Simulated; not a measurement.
The reference is TiC in the rock salt structure (space group Fm-3m, No. 225; a = 4.333 Å; relaxed with 0.1 eV smearing). Axes: x, y, z lie along the cube axes.

Computed with DFT with PBE, PAW potentials and a 420 eV plane-wave cutoff, scalar-relativistic without spin-orbit coupling.

Strains are applied to the cell and any free atomic positions relax; under biaxial strain the out-of-plane vector relaxes too.

One change was made to it. Results:

| quantity | base | after |
|---|---|---|
| energy relative to the base (free energy F) | 0 meV/atom | +16 meV/atom |
| pressure (mean of the normal stresses, compression positive) | 0.0 GPa | 10.9 GPa |

Which of these changes matches the shifts?
A. biaxial strain −2.89 %, plane normal [001], relaxed out of plane
B. strain tensor (xx, yy, zz, yz, xz, xy) = (−1.27, −1.07, −1.64, −0.23, +0.72, +0.85) %
C. isotropic strain +5.07 %
D. uniaxial strain ε_zz = +5.53 %
E. isotropic strain +1.67 %

B, strain tensor (xx, yy, zz, yz, xz, xy) = (−1.27, −1.07, −1.64, −0.23, +0.72, +0.85) %. For comparison, the energy relative to the base in the other runs: biaxial strain −2.89 %, plane normal [001], relaxed out of plane gives +34 meV/atom; isotropic strain +5.07 % gives +158 meV/atom; isotropic strain +1.67 % gives +19 meV/atom; uniaxial strain ε_zz = +5.53 % gives +40 meV/atom.

No phonon test of stability was made. The base started in Pnma and relaxed to Fm-3m at this level. All final runs are without spin polarisation.
